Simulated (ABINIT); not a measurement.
## Short convergence ladders for SnSe₂ (P-3m1, 3 atoms in the cell)

```
CELL_PARAMETERS angstrom
      1.89928    -3.28966     0.00000
      1.89928     3.28966     0.00000
      0.00000     0.00000     6.12158
ATOMIC_POSITIONS crystal
  Sn 0.00000 0.00000 0.00000
  Se 0.33333 0.66667 0.25000
  Se 0.66667 0.33333 0.75000
```

Base method: LDA (PW92), PAW (JTH v2.0 LDA PAW) (plane waves; ABINIT).

Base settings: pseudos = [Sn.LDA_PW-JTH.xml, Se.LDA_PW-JTH.xml]; ecut = 544 eV; pawecutdg = 1088 eV; pawxcdev = 0; occopt = 3; tsmear = 0.00183747 Ha; ngkpt = 3 3 2; nshiftk = 1; shiftk = 0 0 0; potentials = JTH v2.0 LDA PAW.

The count of work is k-points × plane waves × bands × iterations; it is no time. Core times come from one kind of shared machine, to one figure; runs under 30 s give none.

**The force threshold of a relaxation**

On SnSe2 (P3m1, 3 atoms in the cell): one atom moved by 0.15 angstrom.

In this ladder: ionmov = 22; ntime = 40.

The mesh stays at the base's, so the ladder's end is converged at best in this setting alone.

Only quantities that move along the ladder and can be compared are tabulated; the gap is left out on so coarse a mesh.

```tsv
tolmxf	free energy less the last step's (meV/atom)	largest force left (eV/Å)	relaxation steps	core time / last (rough)
0.00389 Ha/bohr	0.69	0.1490	3	0.6
0.00194 Ha/bohr	0.21	0.0872	4	0.7
0.000972 Ha/bohr	0.00	0.0014	5	1
0.000583 Ha/bohr	0.00	0.0014	5	0.8
0.000389 Ha/bohr	0.00	0.0014	5	1
0.000194 Ha/bohr	0.00	0.0014	5	0.8
9.72e-05 Ha/bohr	0.00	0.0014	5	0.7
3.89e-05 Ha/bohr	0.00	0.0014	5	1
1.94e-05 Ha/bohr	0.00	0.0000	6	1
```

Coarsest tolmxf that holds the free energy within 0.1 meV/atom of the last step, with all finer ones: 0.000972 Ha/bohr; the step before is off by 0.21 meV/atom.

Coarsest tolmxf that holds the largest force left within 0.005 eV/Å of the last step, with all finer ones: 0.000972 Ha/bohr; the step before is off by 0.087 eV/Å.

**The size of a vacancy's supercell**

On SnSe₂ (P-3m1, 6 atoms in the cell), and larger cells.

Steps: 2 x 1 x 1 supercell, one Se atom taken out, nothing relaxed; 2 x 2 x 1 supercell, one Se atom taken out, nothing relaxed; 2 x 2 x 2 supercell, likewise. The meshes are 2 3 2, 2 2 2 and 2 2 1. Halving 3 was rounded up to 2, so the k-point density in the plane also changes between the first two steps. The last step doubles the cell only along c, so it doesn't test convergence with the distance between vacancies in the plane.

Only quantities that move along the ladder and can be compared are tabulated.

```csv
atoms,energy of the cell with the vacancy less the whole one (holds the removed atom on the program's zero: only its change counts) (eV),count of work / last,core time / last (rough)
6,264.545,0.35,0.1
12,264.698,0.31,0.2
24,264.682,1.0,1
```

Smallest size that holds the energy of the cell with the vacancy less the whole one (holds the removed atom on the program's zero: only its change counts) within 0.05 eV of the last step, with all finer ones: 12, at 0.31 of the last step's count of work and about 0.2 of the last step's time; the step before is off by 0.14 eV.

On the base run: the starting cell has typed, rounded lattice constants, without a prior relaxation at this level. Its lattice was rescaled by up to half a per cent.
